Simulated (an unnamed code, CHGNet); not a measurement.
ZrH2 (I4/mmm, No. 139): properties by level of theory

```
level (code)            equilibrium lattice constant a (Å)  c axis length (Å)
----------------------  ----------------------------------  -----------------
CHGNet-r²SCAN (CHGNet)                               3.506              4.473
LDA (unnamed code)                                         3.495              4.310
PBEsol (unnamed code)                                      3.512              4.343
PBE-D3(BJ) (unnamed code)                                  3.505              4.339
PBE-D4 (unnamed code)                                      3.513              4.377
r²SCAN (unnamed code)                                      3.521              4.432
```

Caveats: the relaxation could not lower the start's symmetry, so the cell can be a saddle point above a distorted one (CHGNet-r²SCAN, LDA, PBEsol, PBE-D3(BJ), PBE-D4, r²SCAN). The unnamed code's density-functional and Hartree–Fock values are scalar-relativistic unless marked +SOC, with PAW data made under PBE.

The unnamed code is a program for electronic structure.
